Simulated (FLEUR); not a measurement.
Worked example: self-consistent single point of SrAlSi (P-6m2, 3 atoms in the cell) in FLEUR.

Level of theory: PBEsol, all-electron FLAPW (FLEUR), scalar-relativistic valence with spin-orbit coupling in second variation (FLEUR).

```xyz
3
Lattice="4.2498 0.0000 0.0000 -2.1249 3.6804 0.0000 0.0000 0.0000 4.7795" Properties=species:S:1:pos:R:3 pbc="T T T"
Sr     0.0000     0.0000     0.0000
Al     2.1249     1.2268     2.3897
Si     0.0000     2.4536     2.3897
```

Reference input (self-consistent single point, DFT, PBEsol, all-electron FLAPW (FLEUR), scalar-relativistic valence): Kmax = 3.8 1/bohr; GmaxXC = 15.2 1/bohr; xcFunctional = PBEs; jspins = 1; l_soc = F; mode = gauss; fermiSmearingEnergy = 0.00367493 Htr; mesh (inpgen div1-3) = 6 6 5; inpgen gamma flag = true; Gmax = 15.2 1/bohr; numbands = 0; maxIterBroyd = 99. This run's input differs from it in these lines:

```diff
@@ -17,2 +17,3 @@
 &kpt div1=6 div2=6 div3=5 gamma=t /
+&soc 0.0 0.0 /
 &end /
@@ -30,5 +31,5 @@
       <magnetism jspins="1"/>
-      <soc l_soc="F" theta="0.0" phi="0.0" spav="F"/>
+      <soc l_soc="T" theta="0.0" phi="0.0" spav="F"/>
       <expertModes spex="0" secvar="F"/>
-      <geometryOptimization l_f="T" forcealpha="1.0" forcemix="BFGS" epsdisp="0.00001" epsforce="0.00001"/>
+      <geometryOptimization l_f="F" forcealpha="1.0" forcemix="BFGS" epsdisp="0.00001" epsforce="0.00001"/>
       <ldaU l_linMix="F" mixParam="0.05" spinf="1.0"/>
```

Output (repeated stretches shortened):

```
 Iteration:     1   Distance:       4.83517988 me/bohr^3
 Iteration:     2   Distance:       4.47520022 me/bohr^3
 Iteration:     3   Distance:       1.94631043 me/bohr^3
 Iteration:     4   Distance:       0.68914229 me/bohr^3
 Iteration:     5   Distance:       0.33505437 me/bohr^3
   [... 5 lines left out ...]
 Iteration:    11   Distance:       0.00048157 me/bohr^3
 Iteration:    12   Distance:       0.00038703 me/bohr^3
 Iteration:    13   Distance:       0.00008439 me/bohr^3
 Iteration:    14   Distance:       0.00000974 me/bohr^3
 Run finished successfully
 Stop message:
   all done

[file out, last iteration]
             iter=     14
[...]
          total density-effective poten   -5.9641030665E+03
          total charge density-energy d   -1.4176814319E+02
 Updated energy parameters for spin:           1
[...]
 fermi energy and band-weighting factors:

[...]
FERMIE:
          first approx. to ef    (T=0)  :   0.231317 htr   (energy of the highest occ. eigenvalue)
          number of occ. states  (T=0)  :        712
          first approx. to seigv (T=0)  :  -7.438995 htr
          sum of weights of occ. states :  17.000000
          sum of semicore charge        :   0.000000 e
          fermi energy=   0.23208 har   work function=  -6.31518 ev
          number of valence electrons=  34.00000
     band-weighting factor for spin=    1
     k-point=    1
   [... lines left out ...]
          total moment                 =     0.00000
 Direct bandgap for spin            1 :    2.7685037961292153E-002  Htr
 ---->    free energy=                     -3709.8431090167 htr
   [... lines left out ...]
 TOTAL FORCE FOR ATOM TYPE=  3  X=  4.015   Y= -2.318   Z=  4.516
                       FX_TOT= 0.000000 FY_TOT= 0.000000 FZ_TOT= 0.000000
No new postions, force convergence required= 0.00001; max force distance= 0.00000
---->    distance of charge densities for spin  1                 it=   14:     0.000010 me/bohr**3
GENERALIZED ANDERSON MIXING: alpha=   0.05000 History-length=13
     ******* it= 14  is completed********
```

The run converged in 14 iterations. 

The starting cell comes from a database of computed structures (which also holds hypothetical and non-ambient phases and stackings), without a prior relaxation at this level. Values depend on the basis (sphere radii, cutoffs, local orbitals), which need not be converged. The log's line on a gap gives a spacing of levels on this mesh, which the program prints for metals too.

Cost on one core of a shared machine: roughly 90 s.
